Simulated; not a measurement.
## SiS2: pressure series

Take SiS$_{2}$ (space group Ibam, No. 72; made of chains) as the base.

```xyz
6
Lattice="-3.1829 5.5635 2.7964 3.1829 -5.5635 2.7964 3.1829 5.5635 -2.7964" Properties=species:S:1:pos:R:3 pbc="T T T"
S      2.0274     4.4107     2.7964
S      1.1555    -1.1528     2.7964
S      2.0274     6.7162     0.0000
S      1.1555     1.1528     0.0000
Si     0.0000     0.0000     4.1945
Si     0.0000     0.0000     1.3982
```

Cell and atoms are relaxed at each pressure.

Method: PBE, PAW, cutoff 420 eV, no SOC.

Notes on the quantities. enthalpy: H = E + PV relative to the base's energy.

```tsv
variant	volume per atom	enthalpy	band gap	gap character
base	33.01 Å³	–	3.10 eV	indirect, between Σ₀ and Γ → G₀–X (25 % along)
pressure 0.9 GPa	26.02 Å³	+0.16 eV/atom	2.81 eV	indirect, Σ₀–Γ (22 % along) → G₀–X (50 % along)
pressure 2.1 GPa	23.63 Å³	+0.34 eV/atom	2.61 eV	indirect, Σ₀–Γ (22 % along) → G₀–X (75 % along)
pressure 4.5 GPa	21.34 Å³	+0.68 eV/atom	2.34 eV	indirect, Σ₀–Γ (20 % along) → X
pressure 9 GPa	19.10 Å³	+1.24 eV/atom	2.14 eV	indirect, Σ₀–Γ (18 % along) → X
pressure 15 GPa	17.40 Å³	+1.92 eV/atom	1.91 eV	indirect, Σ₀–Γ (18 % along) → Γ
pressure 22.5 GPa	16.03 Å³	+2.70 eV/atom	1.26 eV	direct at Γ
pressure 30 GPa	15.05 Å³	+3.43 eV/atom	0.69 eV	direct at Γ
```

The axis ratios change strongly under pressure, so the compressed cells are far from the base's form. Load acts through the strain it causes; cell and atoms are relaxed under it. No phonon test of stability was made. No other phases were tried under pressure. No dispersion term is included, though the crystal is made of layers, chains or molecules, so its spacings can come out too wide.
